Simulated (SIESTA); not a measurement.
A self-consistent single point of SiC (P6_3mc, 8 atoms in the cell) with SIESTA

Level of theory: GGA PBE, numerical atomic orbitals DZP, PseudoDojo PBE standard norm-conserving potentials (rewritten from UPF to PSML) run with SIESTA.

The input file:

```
# files in the folder: Si.psml C.psml (PseudoDojo PBE standard)
SystemName  SiC
SystemLabel siesta

NumberOfAtoms                8
NumberOfSpecies              2
%block ChemicalSpeciesLabel
  1 14 Si
  2 6 C
%endblock ChemicalSpeciesLabel
LatticeConstant              3.028141 Ang
%block LatticeVectors
     1.000000000    0.000000000    0.000000000
    -0.500000165    0.866025393    0.000000000
     0.000000000    0.000000000    3.273743858
%endblock LatticeVectors
AtomicCoordinatesFormat      ScaledCartesian
%block AtomicCoordinatesAndAtomicSpecies
     0.000000000    0.000000000    0.000000000  1
     0.000000000    0.000000000    1.636871929  1
     0.500000445    0.288674842    2.455897167  1
    -0.000000610    0.577350551    0.819025238  1
     0.000000000    0.000000000    2.658803812  2
     0.000000000    0.000000000    1.021931883  2
     0.500000445    0.288674842    1.844067178  2
    -0.000000610    0.577350551    0.207195249  2
%endblock AtomicCoordinatesAndAtomicSpecies

XC.functional                GGA
XC.authors                   PBE
PAO.BasisSize                DZP
PAO.EnergyShift              0.01 Ry
MeshCutoff                   350 Ry
%block kgrid.MonkhorstPack
   12   0   0  0.0
    0  12   0  0.0
    0   0   4  0.0
%endblock kgrid.MonkhorstPack
OccupationFunction           MP
OccupationMPOrder            0
ElectronicTemperature        2320.9 K

MaxSCFIterations             150
SCF.Mixer.Method             Pulay
SCF.Mixer.Weight             0.2
SCF.Mixer.History            6
SCF.DM.Tolerance             1.0E-04
Diag.ParallelOverK           true
WriteForces                  true
```

Log, with long lists cut:

```
reinit: Reading from file input.fdf

reinit: System Name: SiC
reinit: System Label: siesta

coor:   Atomic-coordinates input format  =     Cartesian coordinates
coor:                                          (in units of alat)

siesta: Atomic coordinates (Bohr) and species
siesta:      0.00000   0.00000   0.00000  1        1
siesta:      0.00000   0.00000   9.36677  1        2
siesta:      2.86118   1.65190  14.05352  1        3
siesta:     -0.00000   3.30381   4.68675  1        4
siesta:      0.00000   0.00000  15.21463  2        5
siesta:      0.00000   0.00000   5.84786  2        6
siesta:      2.86118   1.65190  10.55241  2        7
siesta:     -0.00000   3.30381   1.18565  2        8

siesta: System type = bulk

initatomlists: Number of atoms, orbitals, and projectors:      8   104   104

siesta: ******************** Simulation parameters ****************************
redata: Spin configuration                          = none
redata: Time-Reversal Symmetry                      = T
redata: Number of Atomic Species                    =        2
redata: Mesh Cutoff                                 =   350.0000 Ry
redata: Net charge of the system                    =     0.0000 |e|
redata: Min. number of SCF Iter                     =        0
redata: Max. number of SCF Iter                     =      150
redata: SCF convergence failure will abort job
redata: SCF mix quantity                            = Hamiltonian
redata: Mix DM or H after convergence               =   F
redata: Recompute H after scf cycle                 =   F
redata: Mix DM in first SCF step                    =   T
redata: No kicks to SCF
redata: DM Mixing Weight for Kicks                  =     0.5000
redata: Require Harris convergence for SCF          =   F
redata: Harris energy tolerance for SCF             =     0.000100 eV
redata: Require DM convergence for SCF              =   T
   [... lines left out ...]
diag: Used triangular part                          = Lower
diag: Absolute tolerance                            =  0.100E-15
diag: Orthogonalization factor                      =  0.100E-05
diag: Memory factor                                 =  1.0000

superc: Internal auxiliary supercell:     7 x     7 x     3  =     147
superc: Number of atoms, orbitals, and projectors:   1176  15288  15288

                        Single-point calculation

superc: Internal auxiliary supercell:     7 x     7 x     3  =     147
superc: Number of atoms, orbitals, and projectors:   1176  15288  15288

outcell: Unit cell vectors (Ang):
        3.028141    0.000000    0.000000
       -1.514071    2.622447    0.000000
        0.000000    0.000000    9.913358

outcell: Cell vector modules (Ang)   :    3.028141    3.028141    9.913358
outcell: Cell angles (23,13,12) (deg):     90.0000     90.0000    120.0000
outcell: Cell volume (Ang**3)        :     78.7234
new_DM -- step:     1
Initializing Density Matrix...

Attempting to read DM from file... Failed...
DM filled with atomic data:

InitMesh: MESH = 30 x 30 x 120 = 108000
InitMesh: Mesh cutoff (required, used) =   350.000   361.685 Ry

stepf: Methfessel-Paxton step function
       Using Hermite-Gauss polynomials of order  0
        iscf     Eharris(eV)        E_KS(eV)     FreeEng(eV)     dDmax    Ef(eV) dHmax(eV)
   scf:    1    -1074.650163    -1109.713706    -1109.713706  1.842601 -5.116207  5.674858
   scf:    2    -1117.965010    -1114.215755    -1114.215755  0.088891 -6.028231  3.118358
   scf:    3    -1116.887314    -1116.090566    -1116.090566  0.109634 -4.861699  0.130666
   scf:    4    -1116.094285    -1116.092665    -1116.092665  0.005285 -4.831601  0.063725
   scf:    5    -1116.094694    -1116.093991    -1116.093991  0.002680 -4.834587  0.038166
   scf:    6    -1116.094684    -1116.094359    -1116.094359  0.003008 -4.817501  0.003162
   scf:    7    -1116.094365    -1116.094362    -1116.094362  0.000155 -4.817518  0.002463
   scf:    8    -1116.094364    -1116.094363    -1116.094363  0.000251 -4.818610  0.000780
   scf:    9    -1116.094364    -1116.094363    -1116.094363  0.000040 -4.818377  0.000130
SCF Convergence by DM+H criterion
max |DM_out - DM_in|         :     0.0000396386
max |H_out - H_in|      (eV) :     0.0001296436
SCF cycle converged after 9 iterations

Using DM_out to compute the final energy and forces

siesta: E_KS(eV) =            -1116.0944

siesta: E_KS - E_eggbox =     -1116.0944

siesta: Atomic forces (eV/Ang):
     1   -0.000065    0.000039    0.072950
     2    0.000065   -0.000039    0.072950
     3   -0.000068    0.000040    0.025814
     4    0.000068   -0.000040    0.025814
     5    0.000068   -0.000040    0.259949
     6   -0.000068    0.000040    0.259949
     7   -0.000072    0.000043   -0.358313
     8    0.000072   -0.000043   -0.358313
   Tot    0.000000   -0.000000    0.000799
   Max    0.358313
   Res    0.129727    sqrt( Sum f_i^2 / 3N )
   Max    0.358313    constrained

Stress tensor Voigt[x,y,z,yz,xz,xy] (kbar):     -173.33     -173.33     -181.31       -0.00        0.00       -0.00
(Free)E + p*V (eV/cell)    -1107.4471
Target enthalpy (eV/cell)    -1116.0944

siesta: Program's energy decomposition (eV):
siesta: Ebs     =      -388.130554
siesta: Eions   =      1904.365483
siesta: Ena     =       532.707857
siesta: Ekin    =       648.204799
siesta: Enl     =        35.600167
siesta: Eso     =         0.000000
siesta: Edftu   =         0.000000
siesta: DEna    =       -16.860742
siesta: DUscf   =         4.126975
siesta: DUext   =         0.000000
siesta: Ex      =      -372.743724
siesta: Ec      =       -42.764213
siesta: Exc     =      -415.507937
siesta: Eharris =     -1116.094364
siesta: Etot    =     -1116.094363
siesta: FreeEng =     -1116.094363

siesta: Atomic forces (eV/Ang):
siesta:      1   -0.000065    0.000039    0.072950
siesta:      2    0.000065   -0.000039    0.072950
siesta:      3   -0.000068    0.000040    0.025814
siesta:      4    0.000068   -0.000040    0.025814
siesta:      5    0.000068   -0.000040    0.259949
siesta:      6   -0.000068    0.000040    0.259949
siesta:      7   -0.000072    0.000043   -0.358313
siesta:      8    0.000072   -0.000043   -0.358313
siesta: ----------------------------------------
siesta:    Tot    0.000000   -0.000000    0.000799

siesta: Stress tensor (static) (eV/Ang**3):
siesta:    -0.108182   -0.000000   -0.000000
siesta:    -0.000000   -0.108182   -0.000000
siesta:     0.000000   -0.000000   -0.113166

siesta: Cell volume =         78.723357 Ang**3

siesta: Pressure (static):
siesta:                Solid            Molecule  Units
siesta:           0.00119635          0.00113705  Ry/Bohr**3
siesta:           0.10984365          0.10439948  eV/Ang**3
siesta:         175.98892781        167.26640941  kBar
```

The run converged in 9 iterations.

The starting cell was generated: these elements placed on a structure prototype, without a prior relaxation; it need not be a known phase or ordering of this composition. Its lattice was rescaled by a random factor within 2.5 % of one. Values carry the incompleteness of an atom-centred basis. With a pressure of about 18 GPa the cell is away from its equilibrium volume at this level.

Cost on one core of a shared machine: roughly 80 s.
